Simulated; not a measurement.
Worked example: self-consistent single point of bcc Lu with half of its atoms removed (1 atom left in the cell) in the unnamed code.

Level of theory: LDA (PW92), default PAW files made with PBE (plane waves; the unnamed code).

The change in words: 2 x 1 x 1 supercell, one Lu atom taken out, nothing relaxed; kpoints.mp_grid.grid: 12 12 12 → 6 12 12. Reference geometry:
```
Lu
1.0
   -1.96388     1.96388     1.96388
    1.96388    -1.96388     1.96388
    1.96388     1.96388    -1.96388
Lu
1
Cartesian
  0.00000   0.00000   0.00000
```

Reference input (self-consistent single point, DFT, LDA (PW92), plane waves, default PAW files made with PBE): basis.ecutwfc = 420 eV; kpoints.mp_grid.grid = 12 12 12; hamiltonian.xc = lda; hamiltonian.pseudopotentials = {kind: paw} (the program's default PAW files); scf.occupations.method = gaussian; scf.occupations.width = 0.1 eV. This run's input differs from it in these lines:

Unnamed-code input:
```diff
@@ -2,3 +2,3 @@
   lattice:
-    - [-1.963876, 1.963876, 1.963876]
+    - [-3.927752, 3.927752, 3.927752]
     - [1.963876, -1.963876, 1.963876]
@@ -6,3 +6,3 @@
   atoms:
-    - { symbol: Lu, position_ang: [0.000000, 0.000000, 0.000000] }
+    - { symbol: Lu, position_ang: [-1.963876, 1.963876, 1.963876] }
 basis:
@@ -10,3 +10,3 @@
 kpoints:
-  mp_grid: { grid: [12, 12, 12] }
+  mp_grid: { grid: [6, 12, 12] }
 hamiltonian:
```

Output, abridged:

```
SCF iter   1: F=—  HF=-14491.122952 eV  |F-HF|=—  |Δ(HF+E_count)|=         —  Δρ=4.56e-3  dr2=3.58e-2  ethr=1.77e-3  ⟨swp⟩=5.7  Hψ=14004  notcnv=0
all-band conjugate gradients solve this SCF's bands
preconditioner: auto → LDOS
SCF iter   2: F=—  HF=-14491.122063 eV  |F-HF|=—  |Δ(HF+E_count)|=   8.89e-4  Δρ=4.12e-3  dr2=8.54e-3  ethr=1.43e-4  ⟨swp⟩=3.6  Hψ=7900  notcnv=0  defer=6
SCF iter   3: F=—  HF=-14491.119784 eV  |F-HF|=—  |Δ(HF+E_count)|=   2.28e-3  Δρ=3.93e-3  dr2=7.18e-3  ethr=3.42e-5  ⟨swp⟩=3.3  Hψ=7043  notcnv=0  defer=6
SCF iter   4: F=—  HF=-14491.112641 eV  |F-HF|=—  |Δ(HF+E_count)|=   7.14e-3  Δρ=1.20e-3  dr2=1.00e-3  ethr=2.87e-5  ⟨swp⟩=2.9  Hψ=7071  notcnv=0
SCF iter   5: F=—  HF=-14491.111666 eV  |F-HF|=—  |Δ(HF+E_count)|=   9.74e-4  Δρ=4.09e-4  dr2=9.38e-5  ethr=4.02e-6  ⟨swp⟩=2.9  Hψ=5637  notcnv=0
SCF iter   6: F=—  HF=-14491.111579 eV  |F-HF|=—  |Δ(HF+E_count)|=   8.70e-5  Δρ=6.47e-5  dr2=4.09e-6  ethr=3.75e-7  ⟨swp⟩=3.3  Hψ=6088  notcnv=0
SCF iter   7: F=-14491.111579 eV  HF=-14491.111579 eV  |F-HF|=3.09e-8  |Δ(HF+E_count)|=   6.58e-7  Δρ=1.27e-5  dr2=9.73e-8  ethr=4.00e-10  ⟨swp⟩=8.1  Hψ=19266  notcnv=0
SCF 1 converged in 7 iterations: F = -14491.111579 eV  dr2 = 9.73e-8
Free energy (F): -14491.111579 eV
Internal energy: -14491.096167 eV  (E = F + TS)
E sigma→0 (E₀):  -14491.103873 eV
Entropy (-TS):   -0.015412 eV (-15.412 meV/atom)
Fermi energy:    5.025069 eV
--- Forces (eV/Å), atoms counted from 1 ---
  atom   1  Lu     0.00000000    -0.00000000     0.00000000
--- Stress (GPa, compression-positive) ---
       -6.963964       0.000000       0.000000
        0.000000      -3.866444      -0.154499
        0.000000      -0.154499      -3.866444
  P = ⅓ Tr σ = -4.8990 GPa (-48.990 kbar)
  The stress holds the Pulay correction. Without it, at fixed plane waves, as pw.x and ABINIT print it: P = -4.9178 GPa
```

The run converged in 7 iterations. Against the reference run the free energy rises by 1.64 eV/atom. With every second atom gone, the vacancies are direct neighbours of their periodic images, so this is not the formation energy of an isolated vacancy.

The host is bcc, while Lu's stable phase at ambient conditions is hcp. The starting cell comes from a database of computed structures (which also holds hypothetical and non-ambient phases and stackings), without a prior relaxation at this level. Its lattice was rescaled by up to half a per cent. Spin-orbit coupling is off.
